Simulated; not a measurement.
## Element substitutions in BaO

Consider BaO in the rock salt structure (space group Fm-3m, No. 225; a = 5.574 Å).

Each row replaces one element on all its sites; cell and atoms are relaxed.

Levels (PAW): PBE (420 eV, without spin-orbit coupling); PBEsol (420 eV, no spin-orbit coupling).

The base cell above is that of PBE; each level relaxes its own structures.

```tsv
case	band gap, PBE	band gap, PBEsol
Ba → Mg	4.46 eV	___
Ba → Ca	3.66 eV	___
O → S	2.23 eV	2.04 eV
```

Question: Some entries are withheld; estimate them.

Answer: 
- Ba → Mg, band gap, PBEsol: 4.62 eV
- Ba → Ca, band gap, PBEsol: 3.54 eV

The two levels differ by at most about 0.20 eV. They put the cases in the same order.

No phonon test of stability was made.
